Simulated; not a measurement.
A structure of (PbTe)3/(SnTe)11 rock salt (001) superlattice on PbTe off equilibrium:

```yaml
crystal:
  lattice:
    - [4.64529, 0.00000, 0.00000]
    - [0.00000, 4.64529, 0.00000]
    - [0.00000, 0.00000, 44.57653]
  atoms:
    - { symbol: Pb, position: [0.00000, 0.00000, 0.00000] }
    - { symbol: Te, position: [0.50000, 0.50000, 0.00000] }
    - { symbol: Pb, position: [0.50000, 0.50000, 0.07368] }
    - { symbol: Te, position: [0.00000, 0.00000, 0.07368] }
    - { symbol: Pb, position: [0.00000, 0.00000, 0.14736] }
    - { symbol: Te, position: [0.50000, 0.50000, 0.14736] }
    - { symbol: Sn, position: [0.50000, 0.50000, 0.21960] }
    - { symbol: Te, position: [0.00000, 0.00000, 0.21960] }
    - { symbol: Sn, position: [0.00000, 0.00000, 0.29042] }
    - { symbol: Te, position: [0.50000, 0.50000, 0.29042] }
    - { symbol: Sn, position: [0.50000, 0.50000, 0.36123] }
    - { symbol: Te, position: [0.00000, 0.00000, 0.36123] }
    - { symbol: Sn, position: [0.00000, 0.00000, 0.43205] }
    - { symbol: Te, position: [0.50000, 0.50000, 0.43205] }
    - { symbol: Sn, position: [0.50000, 0.50000, 0.50286] }
    - { symbol: Te, position: [0.00000, 0.00000, 0.50286] }
    - { symbol: Sn, position: [0.00000, 0.00000, 0.57368] }
    - { symbol: Te, position: [0.50000, 0.50000, 0.57368] }
    - { symbol: Sn, position: [0.50000, 0.50000, 0.64449] }
    - { symbol: Te, position: [0.00000, 0.00000, 0.64449] }
    - { symbol: Sn, position: [0.00000, 0.00000, 0.71531] }
    - { symbol: Te, position: [0.50000, 0.50000, 0.71531] }
    - { symbol: Sn, position: [0.50000, 0.50000, 0.78612] }
    - { symbol: Te, position: [0.00000, 0.00000, 0.78612] }
    - { symbol: Sn, position: [0.00000, 0.00000, 0.85694] }
    - { symbol: Te, position: [0.50000, 0.50000, 0.85694] }
    - { symbol: Sn, position: [0.50000, 0.50000, 0.92775] }
    - { symbol: Te, position: [0.00000, 0.00000, 0.92775] }
```

The numbers are results of PBE (plane waves to 420 eV, PAW), not measurements. No spin–orbit coupling. Its k-point mesh 7×7×1, Fermi–Dirac width 0.01 eV.

Question: What forces act on the atoms (eV/Å, in the order given), and what is the pressure?

Answer: 
| atom | Fx | Fy | Fz |
|---|---|---|---|
| Pb1 | 0.000 | 0.000 | 0.116 |
| Te2 | 0.000 | 0.000 | -0.037 |
| Pb3 | 0.000 | 0.000 | 0.000 |
| Te4 | 0.000 | 0.000 | 0.000 |
| Pb5 | 0.000 | 0.000 | -0.116 |
| Te6 | 0.000 | 0.000 | 0.037 |
| Sn7 | 0.000 | 0.000 | -0.100 |
| Te8 | 0.000 | 0.000 | 0.045 |
| Sn9 | 0.000 | 0.000 | -0.025 |
| Te10 | 0.000 | 0.000 | -0.029 |
| Sn11 | 0.000 | 0.000 | 0.005 |
| Te12 | 0.000 | 0.000 | 0.006 |
| Sn13 | 0.000 | 0.000 | -0.002 |
| Te14 | 0.000 | 0.000 | -0.003 |
| Sn15 | 0.000 | 0.000 | 0.001 |
| Te16 | 0.000 | 0.000 | 0.000 |
| Sn17 | 0.000 | 0.000 | 0.000 |
| Te18 | 0.000 | 0.000 | 0.000 |
| Sn19 | 0.000 | 0.000 | -0.001 |
| Te20 | 0.000 | 0.000 | 0.000 |
| Sn21 | 0.000 | 0.000 | 0.002 |
| Te22 | 0.000 | 0.000 | 0.003 |
| Sn23 | 0.000 | 0.000 | -0.005 |
| Te24 | 0.000 | 0.000 | -0.006 |
| Sn25 | 0.000 | 0.000 | 0.025 |
| Te26 | 0.000 | 0.000 | 0.029 |
| Sn27 | 0.000 | 0.000 | 0.100 |
| Te28 | 0.000 | 0.000 | -0.045 |

Pressure: -0.87 GPa.
